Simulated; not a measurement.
A periodic model of amorphous Si30O60 on wurtzite GaN (0001): the first 96 atoms (Ga48N48) started as the crystal, and the film has two interfaces. The film was packed at random, melted and quenched on the CHGNet potential while the crystal's atoms were held, annealed with the faces free, and all was then relaxed with DFT. O and N atoms were pushed apart under 1.9 Å during the dynamics, to hinder bonds among them. The hot cell started wider than the set density and was brought back towards it in steps. It is the lowest in DFT energy of 8 quenches. It is a model cell: composition and starting density were chosen by hand. No dispersion term was used. The lateral cell is the crystal's; c was relaxed. The relaxation (PBE, scalar-relativistic without spin-orbit coupling (plane waves to 420 eV, PAW)) ran on the zone centre alone; on a 3×2×1 Γ-centred mesh force components of up to 0.13 eV/Å and stress components of up to 0.8 GPa stay. A PBE run seeded with moments lost them. The crystal's two faces differ, so a field can run across the layers. It is one small, fast-quenched sample.

```yaml
crystal:
  lattice:
    - [9.65543, 0.00000, 0.00000]
    - [0.00000, 11.14913, 0.00000]
    - [0.00000, 0.00000, 23.12438]
  atoms:
    - { symbol: Ga, position: [0.00688, 0.16786, 0.04467] }
    - { symbol: Ga, position: [0.16869, 0.40986, 0.03886] }
    - { symbol: Ga, position: [0.00368, 0.66201, 0.03561] }
    - { symbol: Ga, position: [0.17056, 0.90539, 0.03272] }
    - { symbol: Ga, position: [0.34499, 0.15381, 0.04175] }
    - { symbol: Ga, position: [0.50599, 0.41778, 0.04175] }
    - { symbol: Ga, position: [0.34411, 0.66379, 0.03154] }
    - { symbol: Ga, position: [0.50207, 0.91155, 0.03097] }
    - { symbol: Ga, position: [0.66393, 0.15892, 0.04301] }
    - { symbol: Ga, position: [0.84399, 0.40374, 0.04310] }
    - { symbol: Ga, position: [0.66635, 0.65975, 0.03970] }
    - { symbol: Ga, position: [0.83601, 0.92111, 0.05116] }
    - { symbol: Ga, position: [0.17213, 0.07507, 0.15434] }
    - { symbol: Ga, position: [0.00764, 0.33018, 0.15228] }
    - { symbol: Ga, position: [0.17356, 0.58082, 0.15112] }
    - { symbol: Ga, position: [0.00729, 0.82769, 0.15388] }
    - { symbol: Ga, position: [0.50687, 0.07513, 0.15165] }
    - { symbol: Ga, position: [0.33870, 0.32735, 0.15325] }
    - { symbol: Ga, position: [0.50373, 0.58005, 0.14931] }
    - { symbol: Ga, position: [0.33881, 0.82839, 0.14722] }
    - { symbol: Ga, position: [0.83916, 0.08198, 0.15855] }
    - { symbol: Ga, position: [0.67298, 0.32851, 0.15507] }
    - { symbol: Ga, position: [0.84057, 0.58009, 0.15272] }
    - { symbol: Ga, position: [0.66843, 0.82890, 0.15484] }
    - { symbol: Ga, position: [0.00720, 0.16756, 0.26725] }
    - { symbol: Ga, position: [0.17088, 0.41736, 0.26460] }
    - { symbol: Ga, position: [0.00896, 0.66663, 0.26785] }
    - { symbol: Ga, position: [0.17207, 0.91060, 0.26669] }
    - { symbol: Ga, position: [0.34507, 0.16114, 0.26541] }
    - { symbol: Ga, position: [0.50820, 0.41663, 0.26238] }
    - { symbol: Ga, position: [0.33840, 0.66508, 0.26281] }
    - { symbol: Ga, position: [0.50540, 0.91643, 0.26751] }
    - { symbol: Ga, position: [0.67216, 0.16550, 0.26919] }
    - { symbol: Ga, position: [0.84257, 0.41543, 0.26637] }
    - { symbol: Ga, position: [0.67329, 0.66519, 0.26341] }
    - { symbol: Ga, position: [0.83850, 0.91447, 0.27016] }
    - { symbol: Ga, position: [0.17601, 0.08026, 0.36894] }
    - { symbol: Ga, position: [0.01012, 0.33415, 0.38406] }
    - { symbol: Ga, position: [0.17517, 0.58238, 0.38239] }
    - { symbol: Ga, position: [0.99963, 0.83193, 0.38796] }
    - { symbol: Ga, position: [0.52691, 0.08015, 0.39229] }
    - { symbol: Ga, position: [0.33993, 0.33232, 0.36480] }
    - { symbol: Ga, position: [0.50574, 0.58195, 0.37062] }
    - { symbol: Ga, position: [0.33977, 0.83105, 0.37565] }
    - { symbol: Ga, position: [0.84359, 0.08625, 0.38246] }
    - { symbol: Ga, position: [0.67676, 0.33582, 0.37853] }
    - { symbol: Ga, position: [0.84225, 0.58307, 0.37472] }
    - { symbol: Ga, position: [0.66843, 0.82764, 0.38033] }
    - { symbol: N, position: [0.16788, 0.07802, 0.01195] }
    - { symbol: N, position: [0.00678, 0.32671, 0.01882] }
    - { symbol: N, position: [0.16933, 0.57888, 0.99931] }
    - { symbol: N, position: [0.97417, 0.82645, 0.00436] }
    - { symbol: N, position: [0.50702, 0.07802, 0.01565] }
    - { symbol: N, position: [0.34133, 0.32490, 0.01370] }
    - { symbol: N, position: [0.50732, 0.57669, 0.01537] }
    - { symbol: N, position: [0.33582, 0.82743, 0.01360] }
    - { symbol: N, position: [0.83911, 0.08259, 0.01574] }
    - { symbol: N, position: [0.67138, 0.32612, 0.01341] }
    - { symbol: N, position: [0.83633, 0.56826, 0.01230] }
    - { symbol: N, position: [0.68976, 0.82635, 0.00967] }
    - { symbol: N, position: [0.00619, 0.16020, 0.12956] }
    - { symbol: N, position: [0.17530, 0.41399, 0.12483] }
    - { symbol: N, position: [0.00625, 0.66290, 0.12121] }
    - { symbol: N, position: [0.16671, 0.91184, 0.12205] }
    - { symbol: N, position: [0.33664, 0.16027, 0.12725] }
    - { symbol: N, position: [0.50621, 0.40889, 0.12708] }
    - { symbol: N, position: [0.33636, 0.66078, 0.12219] }
    - { symbol: N, position: [0.50856, 0.91008, 0.12300] }
    - { symbol: N, position: [0.67495, 0.16253, 0.12817] }
    - { symbol: N, position: [0.83773, 0.41253, 0.12763] }
    - { symbol: N, position: [0.67515, 0.66368, 0.12572] }
    - { symbol: N, position: [0.83861, 0.91494, 0.13214] }
    - { symbol: N, position: [0.17463, 0.07967, 0.24183] }
    - { symbol: N, position: [0.00748, 0.33140, 0.23788] }
    - { symbol: N, position: [0.17106, 0.58207, 0.23647] }
    - { symbol: N, position: [0.00464, 0.83168, 0.23931] }
    - { symbol: N, position: [0.50886, 0.08127, 0.23841] }
    - { symbol: N, position: [0.33912, 0.32898, 0.24017] }
    - { symbol: N, position: [0.50601, 0.58199, 0.23554] }
    - { symbol: N, position: [0.33912, 0.83284, 0.23668] }
    - { symbol: N, position: [0.84039, 0.08205, 0.24315] }
    - { symbol: N, position: [0.67506, 0.33118, 0.23995] }
    - { symbol: N, position: [0.84307, 0.58233, 0.23835] }
    - { symbol: N, position: [0.67239, 0.83330, 0.24001] }
    - { symbol: N, position: [0.01246, 0.16833, 0.35348] }
    - { symbol: N, position: [0.17389, 0.41618, 0.35002] }
    - { symbol: N, position: [0.01207, 0.66956, 0.35289] }
    - { symbol: N, position: [0.16894, 0.91323, 0.35445] }
    - { symbol: N, position: [0.34963, 0.16165, 0.36135] }
    - { symbol: N, position: [0.50661, 0.41511, 0.34840] }
    - { symbol: N, position: [0.33814, 0.66344, 0.34788] }
    - { symbol: N, position: [0.50599, 0.92104, 0.35335] }
    - { symbol: N, position: [0.67552, 0.16940, 0.35363] }
    - { symbol: N, position: [0.84549, 0.41485, 0.35175] }
    - { symbol: N, position: [0.67289, 0.66354, 0.34761] }
    - { symbol: N, position: [0.83561, 0.91650, 0.35646] }
    - { symbol: Si, position: [0.43117, 0.75291, 0.61181] }
    - { symbol: Si, position: [0.23974, 0.59677, 0.79966] }
    - { symbol: Si, position: [0.27626, 0.93957, 0.84357] }
    - { symbol: Si, position: [0.84480, 0.08674, 0.93979] }
    - { symbol: Si, position: [0.90012, 0.26657, 0.72743] }
    - { symbol: Si, position: [0.09344, 0.46080, 0.50110] }
    - { symbol: Si, position: [0.48235, 0.73999, 0.47793] }
    - { symbol: Si, position: [0.83930, 0.55506, 0.93748] }
    - { symbol: Si, position: [0.07259, 0.81737, 0.75721] }
    - { symbol: Si, position: [0.58195, 0.47757, 0.49574] }
    - { symbol: Si, position: [0.73241, 0.27173, 0.62202] }
    - { symbol: Si, position: [0.14419, 0.89729, 0.63033] }
    - { symbol: Si, position: [0.34176, 0.36166, 0.57691] }
    - { symbol: Si, position: [0.19678, 0.32983, 0.74792] }
    - { symbol: Si, position: [0.16015, 0.09436, 0.93722] }
    - { symbol: Si, position: [0.28099, 0.15655, 0.65143] }
    - { symbol: Si, position: [0.52567, 0.48912, 0.65349] }
    - { symbol: Si, position: [0.77001, 0.73111, 0.77578] }
    - { symbol: Si, position: [0.59289, 0.85071, 0.69901] }
    - { symbol: Si, position: [0.66648, 0.32164, 0.93815] }
    - { symbol: Si, position: [0.91503, 0.87339, 0.52858] }
    - { symbol: Si, position: [0.70960, 0.47720, 0.75491] }
    - { symbol: Si, position: [0.41045, 0.14652, 0.77034] }
    - { symbol: Si, position: [0.47475, 0.75737, 0.80509] }
    - { symbol: Si, position: [0.15359, 0.53994, 0.92473] }
    - { symbol: Si, position: [0.84153, 0.61082, 0.51840] }
    - { symbol: Si, position: [0.34644, 0.31745, 0.93856] }
    - { symbol: Si, position: [0.68060, 0.11326, 0.72562] }
    - { symbol: Si, position: [0.73707, 0.10363, 0.50499] }
    - { symbol: Si, position: [0.82194, 0.82163, 0.95578] }
    - { symbol: O, position: [0.98952, 0.50967, 0.91443] }
    - { symbol: O, position: [0.00063, 0.12024, 0.91705] }
    - { symbol: O, position: [0.19453, 0.40337, 0.55246] }
    - { symbol: O, position: [0.34309, 0.79977, 0.45328] }
    - { symbol: O, position: [0.25984, 0.42944, 0.91192] }
    - { symbol: O, position: [0.79693, 0.98003, 0.53697] }
    - { symbol: O, position: [0.17875, 0.55696, 0.46147] }
    - { symbol: O, position: [0.64726, 0.18058, 0.66477] }
    - { symbol: O, position: [0.84352, 0.13388, 0.74341] }
    - { symbol: O, position: [0.38069, 0.42321, 0.64030] }
    - { symbol: O, position: [0.73250, 0.45010, 0.91295] }
    - { symbol: O, position: [0.14981, 0.91332, 0.79881] }
    - { symbol: O, position: [0.81618, 0.69751, 0.91591] }
    - { symbol: O, position: [0.18581, 0.62093, 0.86611] }
    - { symbol: O, position: [0.38447, 0.82888, 0.85286] }
    - { symbol: O, position: [0.65285, 0.38291, 0.45385] }
    - { symbol: O, position: [0.53751, 0.85852, 0.63369] }
    - { symbol: O, position: [0.45920, 0.72380, 0.54590] }
    - { symbol: O, position: [0.36764, 0.04744, 0.81711] }
    - { symbol: O, position: [0.84666, 0.62278, 0.44990] }
    - { symbol: O, position: [0.03611, 0.29782, 0.76470] }
    - { symbol: O, position: [0.73507, 0.21189, 0.55827] }
    - { symbol: O, position: [0.65620, 0.40670, 0.62928] }
    - { symbol: O, position: [0.71194, 0.74662, 0.70985] }
    - { symbol: O, position: [0.98659, 0.87244, 0.46517] }
    - { symbol: O, position: [0.66781, 0.97089, 0.72024] }
    - { symbol: O, position: [0.81124, 0.94744, 0.91729] }
    - { symbol: O, position: [0.56425, 0.48965, 0.72509] }
    - { symbol: O, position: [0.91628, 0.79656, 0.78489] }
    - { symbol: O, position: [0.78084, 0.35303, 0.75982] }
    - { symbol: O, position: [0.38531, 0.10776, 0.70272] }
    - { symbol: O, position: [0.62364, 0.80339, 0.45775] }
    - { symbol: O, position: [0.50024, 0.58867, 0.45660] }
    - { symbol: O, position: [0.58621, 0.08666, 0.47149] }
    - { symbol: O, position: [0.21075, 0.97090, 0.90595] }
    - { symbol: O, position: [0.26501, 0.19886, 0.91543] }
    - { symbol: O, position: [0.19732, 0.26918, 0.68278] }
    - { symbol: O, position: [0.19447, 0.03798, 0.63387] }
    - { symbol: O, position: [0.46345, 0.40690, 0.53316] }
    - { symbol: O, position: [0.79566, 0.58284, 0.78242] }
    - { symbol: O, position: [0.57757, 0.16665, 0.77570] }
    - { symbol: O, position: [0.34612, 0.21660, 0.59241] }
    - { symbol: O, position: [0.96954, 0.52471, 0.53999] }
    - { symbol: O, position: [0.40821, 0.62282, 0.80075] }
    - { symbol: O, position: [0.27358, 0.79990, 0.62426] }
    - { symbol: O, position: [0.84805, 0.74339, 0.54823] }
    - { symbol: O, position: [0.21421, 0.47054, 0.76510] }
    - { symbol: O, position: [0.50612, 0.31802, 0.91437] }
    - { symbol: O, position: [0.74482, 0.19697, 0.91610] }
    - { symbol: O, position: [0.15806, 0.69200, 0.75845] }
    - { symbol: O, position: [0.85270, 0.14128, 0.45726] }
    - { symbol: O, position: [0.64190, 0.75831, 0.82043] }
    - { symbol: O, position: [0.49089, 0.63037, 0.64411] }
    - { symbol: O, position: [0.88417, 0.29179, 0.65753] }
    - { symbol: O, position: [0.32013, 0.26624, 0.78483] }
    - { symbol: O, position: [0.46084, 0.82221, 0.74168] }
    - { symbol: O, position: [0.03895, 0.89330, 0.57703] }
    - { symbol: O, position: [0.06330, 0.86512, 0.69125] }
    - { symbol: O, position: [0.69109, 0.54878, 0.53716] }
    - { symbol: O, position: [0.03770, 0.34972, 0.46198] }
```

Bonds are counted up to Ga-Ga 2.68 Å, Ga-N 2.36 Å, Ga-Si 2.56 Å, Ga-O 2.26 Å, N-N 1.70 Å, N-Si 2.00 Å, N-O 1.64 Å, Si-Si 2.60 Å, Si-O 1.94 Å, O-O 1.58 Å. Two cations that share two anions don't count as bonded, nor two that share one unless they lie closer than Ga-Ga 2.61 Å, Ga-Si 2.49 Å, Si-Si 2.38 Å. Bonds from atoms of the crystal to atoms of the film: 10 Ga-O, 8 N-Si.

At PBE the highest filled and lowest empty level of the cell lie 1.32 eV apart on a 3×2×1 Γ-centred mesh and 1.37 eV at the zone centre alone. Single points at the zone centre follow on the same geometry (r2SCAN at 500 eV). Shares are charges in the atoms' smoothed Voronoi cells, summed over 1 Å slices within the crystal's planes.

**Question.** What gap do r2SCAN give at the zone centre, and where do the two edge levels lie?

**Answer.** 
| functional | gap at the zone centre (eV) | share of the highest filled level in the crystal's slices | share of the lowest empty level there |
|---|---|---|---|
| PBE | 1.37 | 0.98 | 0.88 |
| r2SCAN | 1.71 | 0.98 | 0.89 |
At r2SCAN the highest filled level lies in the crystal and the lowest empty one in the crystal. With both there, this is a gap of the thin crystal layer with its faces, not of the bulk crystal.
